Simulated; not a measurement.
The reference is MgO in the rock salt structure (space group Fm-3m, No. 225; a = 4.254 Å).

(Cell as relaxed with PBE.)

Levels (PAW): PBE (420 eV, no spin-orbit coupling); PBEsol (420 eV, scalar-relativistic without spin-orbit coupling).

Each level relaxes its own structure.

```json
[
 {"base": "volume per atom", "PBE": "9.62 Å³", "PBEsol": "9.35 Å³"},
 {"base": "lattice parameter a", "PBE": "4.254 Å", "PBEsol": "4.214 Å"},
 {"base": "band gap", "PBE": "4.46 eV", "PBEsol": "4.62 eV"}
]
```

Modification: holes 5.0×10^20 cm⁻³, on a uniform background at fixed cell.

| quantity | PBE | PBEsol |
|---|---|---|
| gap between the host's bands | 4.48 eV | (withheld) |
| Fermi level relative to the doped band's edge (positive inside the band; to 0.05 eV) | +0.05 eV | (withheld) |
| shift of the gap caused by the change | +0.02 eV | (withheld) |

Task: Given the PBE results, estimate those of PBEsol.

Result: 
- gap between the host's bands, PBEsol: 4.64 eV
- Fermi level relative to the doped band's edge (positive inside the band; to 0.05 eV), PBEsol: +0.05 eV
- shift of the gap caused by the change, PBEsol: +0.02 eV

PBE's gap between the host's bands lies 0.16 eV below PBEsol's; the two agree on the Fermi level from band edge and shift of the gap caused by the change. Neither level is exact; PBEsol is the comparison here, not a measurement.

Carriers are added with a uniform compensating background; total energy and stress of such cells depend on the potential's zero and are not compared; many-body gap narrowing is missing at this level. Whether these cells are dynamically stable was not tested. The base started in Pnma and relaxed to Fm-3m at this level.
